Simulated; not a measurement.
**Response to strain in RbBr**

The reference is RbBr in the rock salt structure (space group Fm-3m, No. 225).

```
RbBr
1.0
    0.00000     3.50886     3.50886
    3.50886     0.00000     3.50886
    3.50886     3.50886     0.00000
Rb Br
1 1
Cartesian
  0.00000   0.00000   0.00000
  3.50886   3.50886   3.50886
```

Cartesian axes are those of the cell as printed.

Strains are applied to the cell and any free atomic positions relax; under biaxial strain the out-of-plane vector relaxes too.

All numbers come from DFT with PBE, PAW potentials and a 420 eV plane-wave cutoff, spin-orbit coupling left out.

Notes on the quantities. in-plane stress: mean in-plane stress (compression positive).

```tsv
change	in-plane stress	ratio −ε⊥/ε∥	band gap
base	–	–	4.19 eV
biaxial strain −1.67 %, plane normal [111], relaxed out of plane	+0.3 GPa	1.03	4.21 eV
biaxial strain −1.25 %, plane normal [111], relaxed out of plane	(withheld)	1.03	4.20 eV
biaxial strain −0.83 %, plane normal [111], relaxed out of plane	+0.1 GPa	1.04	4.20 eV
biaxial strain −0.42 %, plane normal [111], relaxed out of plane	+0.1 GPa	–	4.20 eV
biaxial strain +0.42 %, plane normal [111], relaxed out of plane	-0.1 GPa	–	4.17 eV
biaxial strain +0.83 %, plane normal [111], relaxed out of plane	-0.1 GPa	1.04	(withheld)
biaxial strain +1.25 %, plane normal [111], relaxed out of plane	-0.2 GPa	1.05	4.14 eV
biaxial strain +1.67 %, plane normal [111], relaxed out of plane	-0.3 GPa	1.05	4.12 eV
biaxial strain +2.08 %, plane normal [111], relaxed out of plane	-0.3 GPa	(withheld)	4.10 eV
```

Task: Complete the table.

Result: 
- biaxial strain −1.25 %, plane normal [111], relaxed out of plane, in-plane stress: +0.2 GPa
- biaxial strain +0.83 %, plane normal [111], relaxed out of plane, band gap: 4.15 eV
- biaxial strain +2.08 %, plane normal [111], relaxed out of plane, ratio −ε⊥/ε∥: 1.06

No phonon test of stability was made.
